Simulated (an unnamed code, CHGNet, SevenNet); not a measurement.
## How well does each level of theory give the cohesive energy of antifluorite Na2O?

Reference value: 3.05 ± 0.03 eV/atom (worked out here from tabulated enthalpies at 298 K, copied from a table, unchecked, brought to a static lattice with a Debye model, atoms in their spin–orbit ground levels; inputs from the CRC Handbook).

### Question
What do CHGNet 0.3.0, CHGNet-r²SCAN, SevenNet-0, LDA, PBE, PBEsol, r²SCAN, HSE06, PBE0, Hartree–Fock give, and how far is each from the reference?

### Answer

| level (code) | value (eV/atom) | cell (Å³/atom) | error (eV/atom) |
|---|---|---|---|
| CHGNet 0.3.0 | 2.79 | 14.77 | -0.26 |
| CHGNet-r²SCAN | 2.86 | 13.71 | -0.19 |
| SevenNet-0 | 2.95 | 14.54 | -0.10 |
| LDA (unnamed code) | 3.51 | 13.16 | +0.46 |
| PBE (unnamed code) | 2.96 | 14.56 | -0.09 |
| PBEsol (unnamed code) | 3.12 | 14.03 | +0.07 |
| r²SCAN (unnamed code) | 3.02 | 13.85 | -0.03 |
| HSE06 (unnamed code) | 2.81 | 13.93 | -0.24 |
| PBE0 (unnamed code) | 2.81 | 13.92 | -0.24 |
| Hartree–Fock (unnamed code) | 1.64 | 13.76 | -1.41 |

Leaving aside CHGNet 0.3.0 (doubt noted below), CHGNet-r²SCAN (doubt noted below), SevenNet-0 (doubt noted below): Once the reference is moved by up to 0.20 eV/atom (a margin picked here for doubts on the reference and the settings) and values within 0.03 eV/atom count as equal, the nearest can be r²SCAN (-0.03 eV/atom), PBEsol (+0.07 eV/atom), PBE (-0.09 eV/atom), HSE06 (-0.24 eV/atom) or PBE0 (-0.24 eV/atom). Farthest off among them: Hartree–Fock (-1.41 eV/atom).

Free atoms are spin-polarised, in the lowest state found; at levels without +SOC their spin–orbit coupling is left out.  CHGNet 0.3.0, CHGNet-r²SCAN, SevenNet-0: free atoms can lie outside what these potentials were trained on. CHGNet 0.3.0: the energies of CHGNet 0.3.0 can hold anion corrections fitted to measured formation enthalpies. Each level is taken at its own relaxed cell. Cutoffs and k meshes differ between the levels. The unnamed code's density-functional and Hartree–Fock values are scalar-relativistic unless marked +SOC, with PAW data made under PBE.

Machine-learned potentials (CHGNet 0.3.0, CHGNet-r²SCAN, SevenNet-0) are trained on DFT data: a solid inside that data is no test of them.

Differences are worked out from the printed values.

The unnamed code is a first-principles code.
